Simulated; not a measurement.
Consider TiCo in the CsCl type structure (space group Pm-3m, No. 221; a = 2.9405 Å; ferromagnetic). Axes: x, y, z lie along the cube axes.

All numbers come from PBEsol, PAW, 420 eV (spin-orbit coupling left out).

The change: a free-standing slab of 5 layers (10 atoms, 2 a layer) is cut normal to [110], with 15 Å of vacuum and the in-plane cell held at bulk.

### Question
How does this affect the change of the spacing d23 from its bulk value of 2.079 Å?

### Answer
The change of the spacing d23 from its bulk value of 2.079 Å comes out as +0.2 %.

### Question
Estimate the effect on the excess energy per area of both faces.

### Answer
The excess energy per area of both faces (slab less bulk energy over the cell's area: twice a surface energy) amounts to 4.0 J/m² (uncertain by up to 0.1 J/m²).

Other magnetic orders, which the real material may have, were not ruled out. Slab and bulk use different k-meshes, which limits the precision of the excess energy. Stability against distortions was not tested. Starting moments died away, wholly or in part, for 5 layers; another magnetic solution may exist.
